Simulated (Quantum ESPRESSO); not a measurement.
## Quantum ESPRESSO run on HgTe (F-43m, 2 atoms in the cell): self-consistent single point

Computed with PBE, PseudoDojo standard norm-conserving (PBE) pseudopotentials (plane waves; Quantum ESPRESSO 7.5).

This input was run:

```fortran
&control
   calculation = 'scf'
   prefix = 'run'
   outdir = './out'
   pseudo_dir = './'
   tprnfor = .true.
   tstress = .true.
/
&system
   ibrav = 0
   nat = 2
   ntyp = 2
   ecutwfc = 85
   occupations = 'smearing'
   smearing = 'gauss'
   degauss = 0.0147
/
&electrons
   conv_thr = 1e-10
   mixing_beta = 0.3
/
ATOMIC_SPECIES
Hg   200.5920  Hg.upf
Te   127.6000  Te.upf
ATOMIC_POSITIONS crystal
Hg    0.000000000    0.000000000    0.000000000
Te    0.250000000    0.250000000    0.250000000
K_POINTS automatic
7 7 7  0 0 0
CELL_PARAMETERS angstrom
   0.000000000     3.345257000     3.345257000
   3.345257000     0.000000000     3.345257000
   3.345257000     3.345257000     0.000000000
```

Output (repeated stretches shortened):

```
     Message from routine setup:
     using ibrav=0 with symmetry is DISCOURAGED, use correct ibrav instead
     G-vector sticks info
     --------------------
     sticks:   dense  smooth     PW     G-vecs:    dense   smooth      PW
     Sum        1891    1891    517                53497    53497    7991

     bravais-lattice index     =            0
     lattice parameter (alat)  =       8.9401  a.u.
     unit-cell volume          =     505.2602 (a.u.)^3
     number of atoms/cell      =            2
     number of atomic types    =            2
     number of electrons       =        36.00
     number of Kohn-Sham states=           22
     kinetic-energy cutoff     =      85.0000  Ry
     charge density cutoff     =     340.0000  Ry
     scf convergence threshold =      1.0E-10
     mixing beta               =       0.3000
     number of iterations used =            8  plain     mixing
     Exchange-correlation= PBE
                           (   1   4   3   4   0   0   0)

     crystal axes: (cart. coord. in units of alat)
               a(1) = (   0.000000   0.707107   0.707107 )
               a(2) = (   0.707107   0.000000   0.707107 )
               a(3) = (   0.707107   0.707107   0.000000 )

     reciprocal axes: (cart. coord. in units 2 pi/alat)
               b(1) = ( -0.707107  0.707107  0.707107 )
               b(2) = (  0.707107 -0.707107  0.707107 )
               b(3) = (  0.707107  0.707107 -0.707107 )

     ./Hg.upf
     Pseudo is Norm-conserving + core correction, Zval = 20.0
     Using radial grid of 1262 points,  7 beta functions with:

     ./Te.upf
     Pseudo is Norm-conserving + core correction, Zval = 16.0
     Using radial grid of 1294 points,  9 beta functions with:

     atomic species   valence    mass     pseudopotential
     Hg               20.00   200.59200     Hg( 1.00)
     Te               16.00   127.60000     Te( 1.00)

     24 Sym. Ops. (no inversion) found

   Cartesian axes

     site n.     atom                  positions (alat units)
         1        Hg     tau(   1) = (   0.0000000   0.0000000   0.0000000  )
         2        Te     tau(   2) = (   0.3535534   0.3535534   0.3535534  )

     number of k points=    20  Gaussian smearing, width (Ry)=  0.0147
                       cart. coord. in units 2pi/alat
        k(    1) = (   0.0000000   0.0000000   0.0000000), wk =   0.0058309
        k(    2) = (   0.1010153   0.1010153  -0.1010153), wk =   0.0466472
        k(    3) = (   0.2020305   0.2020305  -0.2020305), wk =   0.0466472
   [... 17 lines left out ...]

     Dense  grid:    53497 G-vectors     FFT dimensions: (  54,  54,  54)

     Initial potential from superposition of free atoms

     starting charge      35.9997, renormalised to      36.0000

     Self-consistent Calculation

     iteration #  1     ecut=    85.00 Ry     beta= 0.30
     Davidson diagonalization with overlap
     ethr =  1.00E-02,  avg # of iterations =  5.2

     Threshold (ethr) on eigenvalues was too large:
     Diagonalizing with lowered threshold

     Davidson diagonalization with overlap
     ethr =  1.35E-04,  avg # of iterations =  3.5

     total energy              =    -542.83048385 Ry
     estimated scf accuracy    <       0.04936597 Ry

     iteration #  2     ecut=    85.00 Ry     beta= 0.30
     Davidson diagonalization with overlap
     ethr =  1.37E-04,  avg # of iterations =  2.0

     total energy              =    -542.83571138 Ry
     estimated scf accuracy    <       0.00534401 Ry

     iteration #  3     ecut=    85.00 Ry     beta= 0.30
     Davidson diagonalization with overlap
     ethr =  1.48E-05,  avg # of iterations =  2.5

     total energy              =    -542.83603683 Ry
     estimated scf accuracy    <       0.00140080 Ry

   [... 6 blocks of this kind left out ...]

     iteration # 10     ecut=    85.00 Ry     beta= 0.30
     Davidson diagonalization with overlap
     ethr =  1.85E-12,  avg # of iterations =  4.2

     total energy              =    -542.83614235 Ry
     estimated scf accuracy    <          2.0E-10 Ry

     iteration # 11     ecut=    85.00 Ry     beta= 0.30
     Davidson diagonalization with overlap
     ethr =  5.42E-13,  avg # of iterations =  2.0

     End of self-consistent calculation

          k = 0.0000 0.0000 0.0000 (  6735 PWs)   bands (ev):

  -107.4315 -55.7555 -55.7555 -55.7555 -29.1910 -29.1910 -29.1910 -29.1878
   -29.1878  -4.0235   0.4871   0.4871   0.4871   0.9003   0.9003   6.3153
     7.2815   7.2815   7.2815  11.6956  11.6956  11.6956

          k = 0.1010 0.1010-0.1010 (  6681 PWs)   bands (ev):

  -107.4315 -55.7555 -55.7555 -55.7555 -29.1910 -29.1909 -29.1909 -29.1878
   -29.1878  -3.9439   0.5086   0.5086   0.5277   0.8988   0.8988   5.2516
     7.1067   7.1067   7.8946  11.5849  11.9440  11.9440

   [... 18 blocks of this kind left out ...]

     the Fermi energy is     7.3958 ev

!    total energy              =    -542.83614235 Ry
     estimated scf accuracy    <          1.0E-11 Ry
     smearing contrib. (-TS)   =      -0.00010890 Ry
     internal energy E=F+TS    =    -542.83603346 Ry

     The total energy is F=E-TS. E is the sum of the following terms:
     one-electron contribution =    -331.12350144 Ry
     hartree contribution      =     171.04996008 Ry
     xc contribution           =    -104.28096410 Ry
     ewald contribution        =    -278.48152800 Ry

     convergence has been achieved in  11 iterations

     Forces acting on atoms (cartesian axes, Ry/au):

     atom    1 type  1   force =     0.00000000    0.00000000    0.00000000
     atom    2 type  2   force =     0.00000000    0.00000000    0.00000000

     Total force =     0.000000     Total SCF correction =     0.000000

          total   stress  (Ry/bohr**3)                   (kbar)     P=       -6.30
  -0.00004282  -0.00000000  -0.00000000           -6.30       -0.00       -0.00
  -0.00000000  -0.00004282  -0.00000000           -0.00       -6.30       -0.00
  -0.00000000  -0.00000000  -0.00004282           -0.00       -0.00       -6.30

   JOB DONE.
```

The run converged in 11 iterations.

The starting cell comes from a database of computed structures (which also holds hypothetical and non-ambient phases and stackings), without a prior relaxation at this level. Its lattice was rescaled by a random factor within 2.5 % of one. The run gives no clean gap (levels at the Fermi energy touch, overlap or are partly filled at this smearing), which alone does not show that the compound is a metal.

Cost on one core of a shared machine: roughly 50 s.
